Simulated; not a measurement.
Start of a relaxation of wurtzite ZnS, (10-10) cell, strained to CdS (ZnS held in this type, which need not be the stable form; held in plane at the lattice of CdS):

```yaml
crystal:
  lattice:
    - [4.19648, 0.00000, 0.00000]
    - [0.00000, 6.82890, 0.00000]
    - [0.00000, 0.00000, 6.23397]
  atoms:
    - { symbol: Zn, position: [0.00000, 0.00000, 0.00000] }
    - { symbol: S, position: [0.00000, 0.37600, 0.00000] }
    - { symbol: Zn, position: [0.50000, 0.50000, 0.16667] }
    - { symbol: S, position: [0.50000, 0.87600, 0.16667] }
    - { symbol: Zn, position: [0.50000, 0.00000, 0.50000] }
    - { symbol: S, position: [0.50000, 0.37600, 0.50000] }
    - { symbol: Zn, position: [0.00000, 0.50000, 0.66667] }
    - { symbol: S, position: [0.00000, 0.87600, 0.66667] }
```

Computed with PBE (plane waves to 420 eV, PAW). Spin–orbit coupling is left out. Its k-point mesh 7×5×5, Fermi–Dirac width 0.01 eV.

Held fixed: cell quantities a, b, angles; free forces relaxed under 0.01 eV/Å.

**Question.** What does it relax into, and how much energy is released?

**Answer.** The energy falls by 0.182 eV, and the end has space group Cmc2_1, which the start had and the run cannot lower.

```yaml
crystal:
  lattice:
    - [4.19648, 0.00000, 0.00000]
    - [0.00000, 6.82890, 0.00000]
    - [0.00000, 0.00000, 6.28638]
  atoms:
    - { symbol: Zn, position: [0.00000, 0.00302, 0.99857] }
    - { symbol: S, position: [0.00000, 0.37298, 0.01694] }
    - { symbol: Zn, position: [0.50000, 0.50302, 0.16810] }
    - { symbol: S, position: [0.50000, 0.87298, 0.14973] }
    - { symbol: Zn, position: [0.50000, 0.00302, 0.49857] }
    - { symbol: S, position: [0.50000, 0.37298, 0.51694] }
    - { symbol: Zn, position: [0.00000, 0.50302, 0.66810] }
    - { symbol: S, position: [0.00000, 0.87298, 0.64973] }
```
